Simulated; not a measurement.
Computed with PBE (plane waves to 420 eV, PAW).

Plane-averaged electrostatic potential energy along the normal, in eV from the Fermi level, for H on the 1x1 (111) surface of fcc Au (the real clean face reconstructs), one in a 1x1 cell, started at the site 'hollow Au-Au-Au over Au at depth 4.8 Å':

```tsv
z (Å)	V (eV)
5.30	5.21
5.59	5.21
5.89	5.20
6.18	5.20
6.48	5.20
6.77	5.19
7.07	5.16
7.36	5.11
7.66	4.98
7.95	4.68
8.24	4.00
8.54	2.36
8.83	-2.13
9.13	-9.63
9.42	-14.75
9.72	-15.84
10.01	-13.00
10.31	-6.48
10.60	-0.28
10.89	1.06
11.19	-1.69
11.48	-8.72
11.78	-14.47
12.07	-16.31
12.37	-14.27
12.66	-8.34
12.96	-1.45
13.25	0.95
13.54	-0.82
13.84	-7.35
14.13	-13.67
14.43	-16.21
14.72	-14.87
15.02	-9.57
15.31	-2.33
15.61	1.19
15.90	0.97
16.19	-3.05
16.49	-10.56
16.78	-15.87
17.08	-17.21
17.37	-14.94
17.67	-10.27
17.96	-3.79
18.26	1.26
18.55	3.19
18.84	3.99
19.14	4.32
19.43	4.46
19.73	4.52
20.02	4.54
20.32	4.55
20.61	4.56
20.91	4.56
21.20	4.56
21.49	4.56
21.79	4.56
22.08	4.56
```

Set-up: 5 atoms, 7.2 Å thick at the start under the adsorbate (thin: gaps and levels are the slab's own); mesh 12x12x1; 0.1 eV smearing; dipole correction on; 2 atoms held, the rest relaxed; start symmetry kept, larger cells not searched; no spin, no spin-orbit, no U, no dispersion correction. At the end it is bonded to 3 Au. In PBE it is, or lies within 0.03 eV of, the lowest of the starts that converged.

Question: The surface cell has an area of 7.48 Å². What dipole along the normal does the step between the two vacuum levels imply?

Answer: the top vacuum level lies 0.64 eV below the bottom one; p = −ε₀ A ΔV (ε₀ = 0.005526 e/(V·Å)) gives 0.03 e·Å a cell.
